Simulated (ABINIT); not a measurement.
## ABINIT run on NiAl (Pm-3m, 2 atoms in the cell): self-consistent single point

Method: PBE, norm-conserving pseudopotentials (PseudoDojo nc-sr-05 PBE standard) (plane waves; ABINIT).

Input:

```
# NiAl, PseudoDojo nc-sr-05 PBE standard
pp_dirpath "./"
pseudos "Al.upf, Ni.upf"
acell 3*1.0
rprim
         5.4989915288    0.0000000000    0.0000000000
         0.0000000000    5.4989915288    0.0000000000
         0.0000000000    0.0000000000    5.4989915288
natom 2
ntypat 2
znucl 13 28
typat 1 2
xred
         0.5000000000    0.5000000000    0.5000000000
         0.0000000000    0.0000000000    0.0000000000
ecut 98 Ry
occopt 7
tsmear 0.00367493
nband 16
kptopt 1
ngkpt 8 8 8
nshiftk 1
shiftk 0 0 0
nstep 80
tolvrs 1.0e-12
prtwf 0
prtden 0
enunit 1
```

Output, abridged:

```
 Symmetries : space group Pm -3 m (#221); Bravais cP (primitive cubic)

 -outvars: echo values of preprocessed input variables --------
            acell      1.0000000000E+00  1.0000000000E+00  1.0000000000E+00 Bohr
             ecut      4.90000000E+01 Hartree
           enunit           1
              ixc     -101130
         kptrlatt        8    0    0      0    8    0      0    0    8
          kptrlen      4.39919322E+01
            natom           2
            nband          16
            ngfft          36      36      36
             nkpt          35
            nstep          80
             nsym          48
           ntypat           2
           occopt           7
            rprim      5.4989915288E+00  0.0000000000E+00  0.0000000000E+00
                       0.0000000000E+00  5.4989915288E+00  0.0000000000E+00
                       0.0000000000E+00  0.0000000000E+00  5.4989915288E+00
          spgroup         221
           tolvrs      1.00000000E-12
           tsmear      3.67493000E-03 Hartree
            typat      1  2
             xred      5.0000000000E-01  5.0000000000E-01  5.0000000000E-01
                       0.0000000000E+00  0.0000000000E+00  0.0000000000E+00
            znucl       13.00000   28.00000

== DATASET  1 ==================================================================

 Real(R)+Recip(G) space primitive vectors, cartesian coordinates (Bohr,Bohr^-1):
 R(1)=  5.4989915  0.0000000  0.0000000  G(1)=  0.1818515  0.0000000  0.0000000
 R(2)=  0.0000000  5.4989915  0.0000000  G(2)=  0.0000000  0.1818515  0.0000000
 R(3)=  0.0000000  0.0000000  5.4989915  G(3)=  0.0000000  0.0000000  0.1818515
 Unit cell volume ucvol=  1.6628350E+02 bohr^3
 Angles (23,13,12)=  9.00000000E+01  9.00000000E+01  9.00000000E+01 degrees

 getcut: wavevector=  0.0000  0.0000  0.0000  ngfft=  36  36  36
         ecut(hartree)=     49.000   => boxcut(ratio)=   2.07757

12 -101130 2 -1 1876                          pspcod,pspxc,lmax,lloc,mmax
     nproj     2     2     2

12 -101130 2 -1 1372                          pspcod,pspxc,lmax,lloc,mmax
     nproj     2     2     2

   4.96560823E+02                                ecore*ucvol(ha*bohr**3)

_setup2: Arith. and geom. avg. npw (full set) are    2723.021    2723.007

--- !BeginCycle
solver: {iscf: 7, nstep: 80, nline: 4, wfoptalg: 0, }
tolerances: {tolvrs: 1.00E-12, }
...

     iter   Etot(hartree)      deltaE(h)  residm     vres2
 ETOT  1  -169.72701557845    -1.697E+02 5.329E-01 1.227E+01
 ETOT  2  -169.89141804167    -1.644E-01 1.474E-01 1.097E+03
 ETOT  3  -170.03070989874    -1.393E-01 1.448E-02 5.341E+02
 ETOT  4  -170.12647795750    -9.577E-02 5.054E-02 1.213E+02
 ETOT  5  -170.15292517994    -2.645E-02 8.803E-03 1.386E+01
 ETOT  6  -170.15617692489    -3.252E-03 3.205E-03 4.661E-02
   [... 2 lines left out ...]
 ETOT  9  -170.15619051296    -1.938E-07 1.749E-04 1.497E-05
 ETOT 10  -170.15619051625    -3.288E-09 2.903E-04 2.284E-10
 ETOT 11  -170.15619051625     7.958E-13 1.033E-04 4.937E-10
 ETOT 12  -170.15619051625    -6.480E-12 2.324E-04 3.930E-12
 ETOT 13  -170.15619051626    -5.087E-12 6.788E-05 1.025E-14

 At SCF step   13       vres2   =  1.03E-14 < tolvrs=  1.00E-12 =>converged.

 Cartesian components of stress tensor (hartree/bohr^3)
  sigma(1 1)=  9.22459481E-05  sigma(3 2)=  0.00000000E+00
  sigma(2 2)=  9.22459481E-05  sigma(3 1)=  0.00000000E+00
  sigma(3 3)=  9.22459481E-05  sigma(2 1)=  0.00000000E+00

 ----iterations are completed or convergence reached----

 reduced coordinates (array xred) for    2 atoms
       0.500000000000      0.500000000000      0.500000000000
       0.000000000000      0.000000000000      0.000000000000
 cartesian forces (eV/Angstrom) at end:
    1     -0.00000000000000    -0.00000000000000    -0.00000000000000
    2     -0.00000000000000    -0.00000000000000    -0.00000000000000
 frms,max,avg= 0.0000000E+00 0.0000000E+00   0.000E+00  0.000E+00  0.000E+00 e/A
 length scales=  1.000000000000  1.000000000000  1.000000000000 bohr
              =  0.529177208590  0.529177208590  0.529177208590 angstroms
 Fermi (or HOMO) energy (eV) =   9.70232   Average Vxc (eV)= -12.00125
 Eigenvalues (   eV  ) for nkpt=  35  k points:
 kpt#   1, nband= 16, wtk=  0.00195, kpt=  0.0000  0.0000  0.0000 (reduced coord)
 -93.51083  -53.88731  -53.88731  -53.88731   -1.16113    6.68876    6.68876    8.30173
   8.30173    8.30173   15.13608   15.13608   15.13608   17.80094   17.80094   22.96118
 prteigrs : prtvol=0 or 1, do not print more k-points.

--- !EnergyTerms
comment             : Components of total free energy in Hartree
kinetic             :  7.99824039065242E+01
hartree             :  6.46065376287595E+01
xc                  : -2.25761941785570E+01
Ewald energy        : -9.37834819373833E+01
psp_core            :  2.98623031968023E+00
local_psp           : -1.75237096792211E+02
non_local_psp       : -2.61343573190853E+01
internal            : -1.70155958372273E+02
'-kT*entropy'       : -2.32143984809473E-04
total_energy        : -1.70156190516258E+02
total_energy_eV     : -4.63018541629318E+03
band_energy         : -1.55437863528871E+01
...

-Cartesian components of stress tensor (GPa)         [Pressure= -2.7140E+00 GPa]
- sigma(1 1)=  2.71396904E+00  sigma(3 2)=  0.00000000E+00
- sigma(2 2)=  2.71396904E+00  sigma(3 1)=  0.00000000E+00
- sigma(3 3)=  2.71396904E+00  sigma(2 1)=  0.00000000E+00

 Calculation completed.
```

The run converged in 13 iterations.

The starting cell has typed, rounded lattice constants, without a prior relaxation at this level. Its lattice was rescaled by a random factor within 2.5 % of one. Spin polarisation is off.

Cost on one core of a shared machine: roughly 70 s.
